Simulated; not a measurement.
We consider cubic perovskite PbTiO₃ (cubic high-temperature phase), described by PBE-D3(BJ) (PAW).

Settings: plane-wave cutoff 520 eV, 8×8×8 k mesh, Fermi–Dirac smearing 0.01 eV, no spin polarisation, scalar-relativistic PAW data made under PBE.

Results at a series of volumes:

| V (Å³/atom) | E − E_lowest (meV/atom) | P (GPa) |
|---|---|---|
| 11.501 | 27.85 | 12.86 |
| 11.746 | 11.92 | 8.10 |
| 11.991 | 2.87 | 3.83 |
| 12.235 | 0.00 | 0.00 |
| 12.480 | 2.67 | -3.43 |
| 12.725 | 10.30 | -6.51 |
| 12.970 | 22.38 | -9.26 |

**Question.** Estimate the bulk modulus from the pressures at 11.991 and 12.480 Å³/atom, and compare it with a fit to all energies.

**Answer.** B = −V dP/dV. Between V = 11.991 and 12.480 Å³/atom, dP/dV = (-3.43 − (3.83))/(12.480 − 11.991) = -14.8 GPa per Å³/atom; at the midpoint 12.236 Å³/atom this gives B ≈ 182 GPa. The third-order Birch–Murnaghan fit gives V0 = 12.235 Å³/atom, B0 = 181 GPa, B′ = 4.5, which lies within 1 % of that estimate.

Measured, for comparison: equilibrium volume per atom 12.14 Å³/atom (0 K, cubic phase extrapolated to 0 K; as tabulated in Bilc et al. (2008), arXiv:0805.0753). Computed (rounded) less measured: equilibrium volume per atom +0.8 %.

Note: the relaxation could not lower the start's symmetry, so the cell can be a saddle point above a distorted one.

Spin–orbit coupling is not included; it can shift volumes and moduli of such heavy elements.

Computing time: roughly 22 core-seconds.
